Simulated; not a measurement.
A computed series for VPbO3: response to strain

Start from VPbO3 (space group P4mm, No. 99; a = 3.752 Å, c = 4.733 Å; ferromagnetic). Axes: x, y, z lie along a, b, c of the conventional cell.

Strains are applied to the cell and any free atomic positions relax.

Computed with PBEsol (PAW, without spin-orbit coupling), earlier PAW set.

Candidates:
(a) isotropic strain +0.19 %
(b) strain tensor (xx, yy, zz, yz, xz, xy) = (−0.02, −0.01, −0.23, +0.51, +0.40, +0.79) %
(c) isotropic strain −1.25 %
(d) isotropic strain −5.70 %

Notes on the quantities. energy relative to the base: free energy F.

Question: Order them by energy relative to the base, highest first.

Answer: (d) isotropic strain −5.70 % (+124 meV/atom), (c) isotropic strain −1.25 % (+4.8 meV/atom), (b) strain tensor (xx, yy, zz, yz, xz, xy) = (−0.02, −0.01, −0.23, +0.51, +0.40, +0.79) % (+1.3 meV/atom), (a) isotropic strain +0.19 % (+0.1 meV/atom)

The magnetic state is the one reached from the starting moments; the real material's order can differ, and small cells can't hold many antiferromagnetic ones. No phonon test of stability was made. No Hubbard U is applied, and correlation can decide whether such a compound is a metal.
